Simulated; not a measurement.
Start from Te (space group P3_121, No. 152; a = 4.6235 Å, c = 5.9044 Å; made of chains).

The other end (x = 1) is Se (space group P3_121, No. 152; made of chains): 29.24 Å³/atom, gap 1.33 eV.

All numbers come from DFT with r2SCAN, PAW potentials and a 500 eV plane-wave cutoff, spin-orbit coupling left out, earlier PAW set.

Base values:

- Band gap = 0.54 eV

Now apply this change: Se replaces 66.7 % of the Te, ordered in a cell of 6 atoms (starting symmetry P1) and fully relaxed.

Starting cell:

```yaml
crystal:
  lattice:
    - [-4.41107, 0.00000, 0.00000]
    - [0.00000, 0.00000, -5.63303]
    - [0.00000, -7.64019, 0.00000]
  atoms:
    - { symbol: Te, position: [0.74656, 0.66667, 0.00000] }
    - { symbol: Se, position: [0.24656, 0.66667, 0.50000] }
    - { symbol: Se, position: [0.12672, 0.33333, 0.87328] }
    - { symbol: Se, position: [0.62672, 0.33333, 0.37328] }
    - { symbol: Te, position: [0.62672, 0.00000, 0.62672] }
    - { symbol: Se, position: [0.12672, 0.00000, 0.12672] }
```

Estimate the effect on the deviation of the volume from the linear.

The deviation of the volume from the linear (Vegard-type) interpolation is -0.1 %.

How does this affect the band gap?

The band gap rises by 0.446 eV to 0.98 eV.

These are small ordered cells, not random alloys; other orderings at the same x differ. With Te present, leaving out spin-orbit coupling can change the band edges. Stability against distortions was not tested. No dispersion term is included, though the crystal is made of layers, chains or molecules, so its spacings can come out too wide.
